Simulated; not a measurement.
The starting structures come from a database of crystals and need not be the phases stable at ambient conditions.

Given:

```
CELL_PARAMETERS angstrom
      4.22178     0.00000     0.00000
      1.57213     3.93090     0.00000
      0.00000     0.00000     7.40480
ATOMIC_POSITIONS crystal
  Ag 0.88611 0.89597 0.25000
  Ag 0.11389 0.10403 0.75000
  Ag 0.50000 0.50000 0.00000
  Ag 0.50000 0.50000 0.50000
  S  0.27249 0.28478 0.25000
  S  0.72751 0.71522 0.75000
```

Space group of this cell: P2_1/m. The cell is taken as given; by PBEsol its mean pressure is -3.1 GPa.

Calculation: PBEsol (plane waves, PAW).

The current runs along the normal of the first two printed vectors; no spin-orbit coupling. Scaled by the factor s: the length along the current (ions clamped). Meshes 8×8×4 and 8×8 across the current in all rows.

| s | mean pressure (GPa) | band gap (eV) |
|---|---|---|
| 0.97 | -1.2 | ? |
| 1.00 | -3.1 | 1.10 |
| 1.03 | -4.7 | 1.20 |

Take the slope of the band gap against ln s from the two given rows, extrapolate to s = 0.97, and say what the run there gives.

Slope = (1.20 − 1.10) / ln 1.03 = 3.38 eV. The line gives 1.10 + (3.38) × ln 0.97 = 1.00 eV. The run gives 0.99 eV, which agrees with the line within the rounding of the gaps.
